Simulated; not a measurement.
System: wurtzite ZnTe (metastable phase). Method: r²SCAN+rVV10 (plane waves, PAW).

Run with plane-wave cutoff 560 eV, 12×12×6 k mesh (along the axes of the cell as run), Fermi–Dirac smearing 0.01 eV, scalar-relativistic PAW data made under PBE.

Energies at three volumes about the minimum:

```
V (Å³/atom)  E − E_lowest (meV/atom)
-----------  -----------------------
27.561                          1.89
28.123                          0.00
28.685                          1.76
```

Q: Fit a parabola by hand: where is the minimum, and what is the bulk modulus?

A: Slopes: (0.00 − 1.89)/(28.123 − 27.561) = -3.363 and (1.76 − 0.00)/(28.685 − 28.123) = 3.132 meV/Å³. Curvature E″ = 2 × (3.132 − (-3.363))/(28.685 − 27.561) = 11.557 meV/Å⁶. From the middle of the first interval, the slope vanishes at V0 = 27.8420 − (-3.363)/11.557 = 28.133 Å³/atom. B = V0 E″ = 28.133 × 11.557 meV/Å³ × 0.1602 GPa per meV/Å³ = 52.1 GPa. The full Birch–Murnaghan fit to all volumes gives V0 = 28.123 Å³/atom and B0 = 51.9 GPa.

Shape and atoms are relaxed at each volume.

Note: the bulk modulus comes from volumes at which shape and atoms were relaxed.
